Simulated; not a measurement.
Cubic perovskite CsPbBr₃ (cubic high-temperature phase) was calculated with LDA (plane waves, PAW).

Excerpt of the program's output:

```
Crystal: 5 atoms, lattice volume = 199.788 Å³
Basis set: ecut = 520 eV, 5449 PW (Γ), exchange–correlation on 90×90×90 points (8 copies of the dense FFT grid, shifted against one another)
Bands: 27, of which v1, the nominal top of the filled ones, is band 22 counted from 1 (21 counted from 0)
Symmetry: 48 space group operations
Space group: Pm-3m (ITA 221), of the structure as read, at distance tolerance 5.8e-5 Å
k-points: 20 of 216
Functional: x = slater, c = lda
SCF iter   1: F=—  HF=-25194.941526 eV  |F-HF|=—  |Δ(HF+E_count)|=         —  Δρ=3.72e-3  dr2=1.95e-2
SCF iter   2: F=—  HF=-25194.937128 eV  |F-HF|=—  |Δ(HF+E_count)|=   4.40e-3  Δρ=1.96e-3  dr2=5.57e-3
  ...
SCF iter   7: F=—  HF=-25194.935843 eV  |F-HF|=—  |Δ(HF+E_count)|=   3.93e-9  Δρ=9.07e-7  dr2=2.81e-9
SCF iter   8: F=-25194.935843 eV  HF=-25194.935843 eV  |F-HF|=8.00e-11  |Δ(HF+E_count)|=  4.87e-10  Δρ=2.89e-7  dr2=1.87e-10
SCF 1 converged in 8 iterations: F = -25194.935843 eV  dr2 = 1.87e-10
SCF converged after 8 iterations
Free energy (F): -25194.935843 eV
Internal energy: -25194.935843 eV  (E = F + TS)
E sigma→0 (E₀):  -25194.935843 eV
Fermi energy:    4.310729 eV
--- Forces (eV/Å), atoms counted from 1 ---
  atom   1  Cs    -0.00000000     0.00000000     0.00000000
  atom   2  Pb     0.00000000    -0.00000000     0.00000000
  atom   3  Br     0.00000000     0.00000000    -0.00000000
  atom   4  Br     0.00000000     0.00000000     0.00000000
  atom   5  Br     0.00000000    -0.00000000    -0.00000000
--- Stress (GPa, compression-positive) ---
       -0.906033      -0.000000      -0.000000
       -0.000000      -0.906033       0.000000
       -0.000000      -0.000000      -0.906033
  P = ⅓ Tr σ = -0.9060 GPa (-9.060 kbar)
```

**Question.** Write an input file that produces this run.

**Answer.** One answer among several that fit: 
Input:
```yaml
crystal:
  lattice:
    - [5.8459688343, 0.0, 0.0]
    - [0.0, 5.8459688343, 0.0]
    - [0.0, 0.0, 5.8459688343]
  atoms:
    - { symbol: Cs, position: [0.0, 0.0, 0.0] }
    - { symbol: Pb, position: [0.5, 0.5, 0.5] }
    - { symbol: Br, position: [0.5, 0.0, 0.5] }
    - { symbol: Br, position: [0.0, 0.5, 0.5] }
    - { symbol: Br, position: [0.5, 0.5, 0.0] }
basis:
  ecutwfc: 520
  ecutrho_ratio: 4
  xc_grid: 2
kpoints:
  mp_grid: { grid: [6, 6, 6] }
hamiltonian:
  xc: lda
  dispersion: none
  pseudopotentials: { kind: paw }
scf:
  occupations: { method: fermi_dirac, width: 0.01 }
  convergence: { dr2_threshold: 0.0000000005 }
output:
  forces: true
  stress: true
  eigenvalues: true
```

The cell is one volume of an energy–volume scan, off the minimum.

The PAW data were made under PBE.

Note: this is a single point with the atoms held at their cubic sites, so the structure can be a saddle point above a distorted one.
